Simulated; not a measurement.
Structure of molten Ge19Se36O2 (periodic cell): The frame is taken from the liquid, at a set temperature of 1300 K (mean kinetic temperature of the stretch 1305 K), run with the CHGNet potential and a short-range wall. O atoms were pushed apart under 1.9 Å during the dynamics, to hinder bonds among them. The volume is set by the preparation, not predicted. It is a model cell: composition and starting density were chosen by hand, and all elements were melted together. Levels lie close to the Fermi energy in this frame, and no moments were tried. The stretch lasted under a few ps.

```xyz
57
Lattice="11.8584 0.0000 0.0000 0.0000 11.8584 0.0000 0.0000 0.0000 11.8584" Properties=species:S:1:pos:R:3 pbc="T T T"
Ge     8.1085     2.1854    10.6713
Ge     2.2623     2.7177    11.8443
Ge    10.4871     5.6088     3.1729
Ge    10.7293     1.4398     0.6675
Ge     5.1146     0.3545     8.8691
Ge     6.3886     6.0562     0.5963
Ge     7.8652     5.7687    10.3999
Ge     4.2708     8.4808     5.5849
Ge     1.6453    10.9521     3.0948
Ge     0.2375     1.0515     4.6680
Ge     4.7267    11.4656     2.7752
Ge     6.7843     8.4626     0.8864
Ge     3.2040    10.9864    10.9578
Ge     2.6262     4.4950     3.8823
Ge     8.9665     1.8496     5.4955
Ge     0.9610     7.8892     9.2425
Ge     5.8943     5.2378     6.2677
Ge     9.8889     8.8818     5.6297
Ge     8.1426    11.1582    10.5510
Se     7.1606     9.0489     6.1847
Se    11.2409     6.0762     1.0526
Se     5.6692     6.1490    10.0160
Se     6.7971    11.2673     0.9611
Se     8.7428     5.9313     1.2155
Se     4.6945    10.6907     6.6736
Se     2.4874     0.9672     4.2496
Se     9.2552     4.3525     5.3656
Se     5.5391    10.2249    10.5921
Se     1.1602     6.3892     3.9316
Se     9.8544     3.1248     3.1987
Se     1.6573     5.9606    10.6917
Se     0.3410     1.8799    10.6558
Se     3.8051     4.2497     7.1671
Se     6.9764     3.0422     6.7983
Se     0.6113    10.3432     6.1150
Se     9.4049     4.3147     9.3049
Se     2.3162    11.6759     8.9746
Se     8.7939     8.4909    10.4801
Se     2.0052     8.5555     6.9340
Se    11.3284     9.0691    10.7678
Se    11.2189     1.8075     6.7905
Se    10.8261     9.9195     8.2390
Se    11.3923    11.0183     1.9245
Se     1.6875     5.5162     6.2207
Se     9.9194     8.1639     3.1832
Se     1.4746     2.7434     2.6136
Se     6.4906    11.2970     4.7831
Se     5.7731     7.4958     7.7492
Se    11.7470     5.8241     9.1952
Se     5.1975     5.6327     3.2970
Se     4.9450     4.1486     1.4792
Se     4.1484     9.0897     2.7060
Se     2.0202     8.8806     0.1426
Se     6.8676     2.1479     4.0763
Se     3.7751     0.9956     0.4327
O      7.0996     0.7536     9.6408
O      9.1228     0.8634    11.2683
```

Calculation: PBE-D3(BJ), scalar-relativistic without spin-orbit coupling (plane waves to 420 eV, PAW). Sampling: one k-point at (1/4, 1/4, 1/4); Fermi-Dirac width 0.1 eV; no spin polarisation. One k-point is coarse where levels lie close to the Fermi energy, as here: forces can move by some tenths of an eV/Å on a denser mesh.

Q: What static pressure (without the ions' kinetic part) does the frame have on this sampling and cutoff?

A: 0.72 GPa

Q: Give the DFT forces beside those of the CHGNet potential, and the mean absolute difference of the components.

A: 
| atom | Fx | Fy | Fz | Fx CHGNet | Fy CHGNet | Fz CHGNet |
|---|---|---|---|---|---|---|
| Ge1 | -2.44 | 1.24 | -0.56 | -1.60 | 0.99 | -0.86 |
| Ge2 | -0.80 | 1.55 | 0.26 | -0.45 | 1.13 | 0.04 |
| Ge3 | 0.25 | 0.36 | 1.87 | 0.24 | -0.06 | 1.23 |
| Ge4 | -0.02 | -0.18 | 0.67 | -0.06 | -0.05 | 0.33 |
| Ge5 | 0.68 | 0.49 | -0.18 | 0.54 | 0.39 | 0.56 |
| Ge6 | -2.04 | -1.67 | 1.09 | -1.37 | -0.61 | 0.66 |
| Ge7 | 2.75 | 0.60 | -0.21 | 2.30 | 0.27 | -0.20 |
| Ge8 | 0.04 | -0.33 | -0.33 | 0.37 | -0.06 | -0.14 |
| Ge9 | -0.49 | -2.49 | -0.59 | -0.19 | -1.43 | -0.74 |
| Ge10 | -3.24 | 0.20 | 0.82 | -2.14 | -0.07 | 0.54 |
| Ge11 | 1.03 | -0.04 | 0.04 | 0.64 | -0.50 | 0.53 |
| Ge12 | 0.37 | 1.67 | 0.21 | 0.16 | 1.31 | -0.07 |
| Ge13 | -0.90 | -1.71 | 0.90 | -0.78 | -1.73 | 0.49 |
| Ge14 | 1.08 | -0.09 | 0.71 | 0.86 | 0.41 | 0.39 |
| Ge15 | 0.30 | 0.13 | 0.30 | -0.08 | -0.09 | -0.13 |
| Ge16 | 0.63 | 1.42 | 0.07 | 0.45 | 1.10 | 0.12 |
| Ge17 | -0.73 | 0.28 | -0.52 | -0.35 | -0.14 | -0.04 |
| Ge18 | -0.39 | -0.27 | -0.50 | 0.04 | 0.04 | -0.11 |
| Ge19 | -0.30 | 0.58 | -0.36 | 0.08 | 0.48 | -0.39 |
| Se20 | 0.71 | -0.13 | -0.08 | 0.59 | -0.44 | -0.21 |
| Se21 | 1.23 | 0.10 | -1.93 | 0.42 | -0.07 | -0.92 |
| Se22 | -1.69 | -0.17 | -0.49 | -1.67 | -0.29 | -0.10 |
| Se23 | -0.13 | -0.13 | 0.55 | 0.20 | -0.46 | 0.48 |
| Se24 | 0.05 | -0.11 | -0.21 | -0.11 | -0.25 | -0.53 |
| Se25 | -0.45 | 0.88 | -0.38 | -0.03 | 0.32 | -0.51 |
| Se26 | 3.10 | 1.15 | 0.56 | 2.62 | 0.23 | 1.05 |
| Se27 | 0.38 | 0.26 | -0.51 | 0.25 | 0.28 | -0.20 |
| Se28 | -0.58 | -0.86 | -0.21 | -0.79 | -0.90 | -0.22 |
| Se29 | -0.88 | 0.60 | -0.27 | 0.20 | 0.34 | 0.29 |
| Se30 | -0.02 | -0.46 | -0.25 | -0.06 | 0.10 | 0.10 |
| Se31 | 0.89 | -0.61 | 0.85 | 0.94 | -0.30 | 0.58 |
| Se32 | -0.32 | -0.42 | -0.25 | 0.05 | -0.18 | -0.15 |
| Se33 | 0.11 | 0.03 | -0.11 | -0.26 | 0.32 | -0.44 |
| Se34 | -0.44 | -0.47 | 0.67 | -0.28 | -0.04 | -0.03 |
| Se35 | 0.01 | 0.15 | -0.13 | -0.46 | -0.13 | -0.15 |
| Se36 | -0.32 | -0.21 | -0.44 | -0.72 | -0.16 | 0.07 |
| Se37 | 0.01 | -0.02 | -0.54 | 0.17 | 0.34 | -0.46 |
| Se38 | -0.82 | -1.08 | -0.11 | -0.33 | -0.99 | 0.31 |
| Se39 | -0.05 | 0.02 | -0.65 | 0.01 | 0.02 | -0.13 |
| Se40 | -0.17 | 0.49 | 0.72 | -0.12 | 0.51 | 0.14 |
| Se41 | 0.80 | -0.10 | 0.26 | 0.09 | -0.03 | -0.11 |
| Se42 | -0.05 | -0.25 | 0.02 | 0.00 | -0.16 | -0.42 |
| Se43 | -0.25 | 0.64 | -0.47 | -0.07 | 0.25 | 0.03 |
| Se44 | 0.52 | -0.42 | 0.18 | 0.37 | -0.55 | -0.30 |
| Se45 | -0.15 | 0.59 | 1.22 | -0.24 | 0.38 | 1.03 |
| Se46 | -0.72 | 0.07 | -1.04 | -0.64 | 0.68 | -0.91 |
| Se47 | -0.01 | 0.62 | 0.14 | -0.23 | 0.58 | -0.28 |
| Se48 | 0.52 | 0.11 | -0.34 | 0.10 | 0.19 | -0.86 |
| Se49 | -1.02 | -1.61 | -0.87 | -0.74 | -0.92 | -0.70 |
| Se50 | -0.03 | 0.45 | 0.57 | -0.29 | -0.13 | 0.31 |
| Se51 | 0.31 | -0.05 | -0.50 | 0.16 | 0.18 | -0.22 |
| Se52 | 0.03 | -0.20 | -0.18 | 0.03 | 0.13 | 0.29 |
| Se53 | 0.47 | 1.21 | -0.64 | 0.33 | 0.91 | -0.59 |
| Se54 | -0.90 | -0.79 | -0.20 | -0.05 | -0.50 | 0.52 |
| Se55 | 0.79 | -0.42 | 0.38 | 0.57 | 0.03 | 0.33 |
| O56 | 1.26 | 0.17 | 0.42 | 0.23 | 0.18 | 0.20 |
| O57 | 2.01 | -0.75 | 0.53 | 1.09 | -0.86 | 0.51 |
(forces in eV/Å)
Mean absolute difference 0.322 eV/Å against an r.m.s. DFT component of 0.84 eV/Å.
